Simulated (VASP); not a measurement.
**ZnS: band gap against strain**

ZnS (zinc blende, F-43m, 19.199 Å³/atom and stress up to 0.22 GPa in the relaxed cell, cube axes along x, y and z) under an engineering shear γ in the xy plane. PBEsol in VASP (plane waves, PAW), 480 eV, 10×10×10 Γ-centred mesh, Gaussian smearing 0.05 eV; ions are relaxed, or left where forces stay under 0.02 eV/Å, within the symmetry of each cell. Gaps are the smallest on the run's k-mesh, which can miss an edge that lies off it, without spin-orbit coupling; in all rows the valence edge lies at Γ and the conduction edge at Γ.

Here s stands for strain and Eg for gap.

```csv
strain (%),gap (eV)
0.00,2.096
0.50,2.082
1.00,2.066
1.50,2.050
3.00,?
```

The 4 complete rows are fitted with a straight line, Eg against s. Means: s 0.75000, Eg 2.0735. About the means, the sum of products is -0.038500 and the sum of squares of s is 1.2500; the slope is their ratio. Least squares gives Eg = 2.0966 - 0.03080·s. Residuals (row less fit): -0.0006, 0.0008, 0.0002, -0.0004; standard error 0.0008 (degrees of freedom: 2). Over these rows the gap moves by -3.08 ± 0.07 eV per unit strain.

### Question
What does the fit predict for Eg at s = 3.00, and how far is the calculated value from it?

### Answer
Eg = 2.0966 - 0.03080 × 3.0 = 2.0042 eV. The calculation gives 1.998 eV, 0.0062 eV below the prediction (6.3 % of the range of Eg in the table). The row lies outside the fitted rows, so this is an extrapolation. From the scatter of the fitted rows alone, a prediction at this place has a standard error of 0.0018 eV, so the miss is 3.4 times that.

A polynomial of degree 2 through the 6 other runs of the series gives 1.997 there, so most of the miss is curvature that the fit leaves out. Rows are the converged runs of the series near zero and its far end, less any whose ions stayed unrelaxed beside relaxed ones; series whose fitted rows scatter by over a few per cent of the range, as at a crossing or softening among them, aren't shown in this form. Most that stay on the fit to the last digits aren't either.
